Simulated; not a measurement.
```
CELL_PARAMETERS angstrom
     10.65799    -0.00002     0.00000
     -0.00001     5.32855     0.00000
      0.00000     0.00000    10.56378
ATOMIC_POSITIONS crystal
  Cu 0.99860 0.00066 0.99986
  Cu 0.50150 0.99938 0.00006
  Cu 0.25140 0.49934 0.49986
  Cu 0.74850 0.50062 0.50006
  Cu 0.99890 0.50107 0.24823
  Cu 0.50111 0.49928 0.25182
  Cu 0.25110 0.99893 0.74823
  Cu 0.74889 0.00072 0.75182
  Zn 0.25177 0.00047 0.25158
  Zn 0.74832 0.99956 0.24838
  Zn 0.50168 0.50044 0.74838
  Zn 0.99823 0.49953 0.75158
  Ge 0.99930 0.00049 0.49995
  Si 0.50082 0.99969 0.50010
  Ge 0.25070 0.49951 0.99995
  Si 0.74918 0.50031 0.00010
  S  0.12457 0.74560 0.12350
  S  0.62892 0.73140 0.11869
  S  0.38115 0.23349 0.61809
  S  0.87222 0.24307 0.62408
  S  0.12119 0.25402 0.37593
  S  0.61718 0.23913 0.38176
  S  0.37315 0.75164 0.87575
  S  0.86522 0.74137 0.88222
  S  0.12543 0.75440 0.62350
  S  0.62108 0.76860 0.61869
  S  0.37778 0.25693 0.12408
  S  0.86885 0.26651 0.11809
  S  0.12881 0.24598 0.87593
  S  0.63282 0.26087 0.88176
  S  0.38478 0.75863 0.38222
  S  0.87685 0.74836 0.37575
```

The mixing enthalpy is taken against the end members in the kesterite type (which need not be the stable form of Cu2ZnGeS4 and Cu2ZnS4Si), relaxed in the same cell and mesh.

Level of theory: PBE (plane waves to 420 eV, PAW). Scalar-relativistic, without spin–orbit coupling; PBE gaps are too small against experiment. Its k-point mesh 2×4×2, Fermi–Dirac width 0.01 eV.

Give the composition and order of this alloy cell, and its volume, bond lengths, mixing enthalpy and gap.

A 32-atom cell of Cu2Zn(Ge,Si)S4 started in the kesterite structure, site fractions Ge 0.500, Si 0.500, short-range order 0.00 in the first shell of the mixed sites (0 is random, a negative value favours unlike neighbours), space group P2_1 at the end.
The volume per atom is 18.75 Å³, the Cu–S bonds comes out as 2.313 Å on average, from 2.284 to 2.341 (32) and the S–Zn bonds comes out as 2.351 Å on average, from 2.341 to 2.361 (16). The Ge–S bonds is 2.287 Å on average, from 2.286 to 2.287 (8), the S–Si bonds is 2.175 Å on average, from 2.175 to 2.175 (8) and the mixing enthalpy per site of the mixed sublattice is 6 meV. The departure of the mean lattice parameter from Vegard's line comes out as under 0.15 %, inside the noise of the relaxations and the PBE gap over the mesh and listed points off it comes out as 0.84 eV.
